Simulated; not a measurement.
Given:

```
CELL_PARAMETERS angstrom
      3.97534     0.00000     0.00000
      0.00000     3.97534     0.00000
      0.00000     0.00000     4.10753
ATOMIC_POSITIONS crystal
  Nb 0.50000 0.50000 0.45159
  K  0.00000 0.00000 0.93250
  O  0.50000 0.50000 0.90268
  O  0.50000 0.00000 0.40961
  O  0.00000 0.50000 0.40961
```

No spin polarisation.

Hole doping at 7.0×10^21 cm⁻³ (0.454 per cell), with a uniform compensating background at fixed cell and a 300 K Fermi–Dirac width.

Computed with r2SCAN (PAW, no SOC). Settings: 12×12×11 k-points, 0.0259 eV Fermi–Dirac smearing.

Problem. What gap character does the calculation give?

Solution. Indirect, A → Γ.

Problem. What gap between the host's bands does the calculation give?

Solution. 2.30 eV.

Carriers are added with a uniform compensating background; total energy and stress of such cells depend on the potential's zero and are not compared; many-body gap narrowing is missing at this level. Whether these cells are dynamically stable was not tested. The cell was made from KNbO$_{3}$ (space group P4mm, No. 99) by this change: holes 7.0×10^21 cm⁻³. This is not the structure that KNbO3 has at room temperature and ambient pressure.
